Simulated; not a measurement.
**TiC, response to strain**

Consider TiC in the rock salt structure (space group Fm-3m, No. 225; a = 4.328 Å; relaxed with 0.1 eV smearing). Axes: x, y, z lie along the cube axes.

Strains are applied to the cell and any free atomic positions relax.

Computed with r2SCAN, PAW, 500 eV (scalar-relativistic without spin-orbit coupling).

Candidates:
(a) uniaxial strain ε_zz = +1.50 %
(b) uniaxial strain ε_zz = +2.50 %
(c) uniaxial strain ε_zz = +0.50 %
(d) uniaxial strain ε_zz = +2.00 %

Notes on the quantities. energy relative to the base: free energy F.

**Question.** Order them by energy relative to the base, highest first.

**Answer.** (b) uniaxial strain ε_zz = +2.50 % (+9.5 meV/atom), (d) uniaxial strain ε_zz = +2.00 % (+6.2 meV/atom), (a) uniaxial strain ε_zz = +1.50 % (+3.6 meV/atom), (c) uniaxial strain ε_zz = +0.50 % (+0.4 meV/atom)

No phonon test of stability was made. All final runs are without spin polarisation.
